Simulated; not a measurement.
Antifluorite K₂Te, treated with r²SCAN-D4 (PAW).

Numerical settings: plane-wave cutoff 560 eV, 8×8×8 k mesh, Fermi–Dirac smearing 0.01 eV, scalar-relativistic PAW data made under PBE.

Response to compression and expansion:

```tsv
V (Å³/atom)	P (GPa)	direct gap at Γ (eV)	smallest gap on the k mesh (eV)
42.449	1.04	2.848	2.763
43.352	0.65	2.787	2.713
44.256	0.31	2.729	2.665
45.159	0.00	2.674	2.617
46.062	-0.28	2.620	2.570
46.965	-0.53	2.569	2.524
47.868	-0.75	2.519	2.480
```

The fundamental gap (2.62 eV at the equilibrium volume, with added k points) lies elsewhere than Γ–Γ.

Note: the relaxation could not lower the start's symmetry, so the cell can be a saddle point above a distorted one.

Spin–orbit coupling is not included; with these elements it can move the gap by several tenths of an eV or more.
